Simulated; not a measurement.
For LaF2 (model structure, MoS2-like trigonal-prismatic layers, stacked with La directly above La as in 2H-NbS2, P6₃/mmc, No. 194, 6 atoms in the cell; no magnetic moments set), PBEsol (plane waves, PAW) gives:

```
Quantity                           Value
------------------------------  --------
equilibrium lattice constant a   3.644 Å
lattice parameter c             10.264 Å
bulk modulus B0                 2.27 GPa
```

What does r²SCAN (PAW) give for the same quantities?


- lattice constant a: 3.702 Å (grows by 1.6 %)
- lattice parameter c: 8.982 Å (falls by 12 %)
- bulk modulus: 10.7 GPa (rises by 370 %)

Changes are worked out from the printed values.

Unless a cell is named, each level is at its own relaxed cell (PBEsol 19.67, r²SCAN 17.77 Å³/atom).

Caveats: each La keeps about one 5d electron, so a magnetic state, which was not sought here, may lie lower and have another cell. This is a layered structure, and neither level has a dispersion correction, so c and the bulk modulus hang on how each functional treats the weak binding between layers. The bulk modulus is −V dP/dV from two relaxed cells at ±2 % in volume (PBEsol, r²SCAN). The program's density-functional and Hartree–Fock values are scalar-relativistic unless marked +SOC, with PAW data made under PBE.

A model structure was made by putting elements into a prototype or built by hand; it is no filed structure, need not be a known phase, and can be a saddle point held by its symmetry.
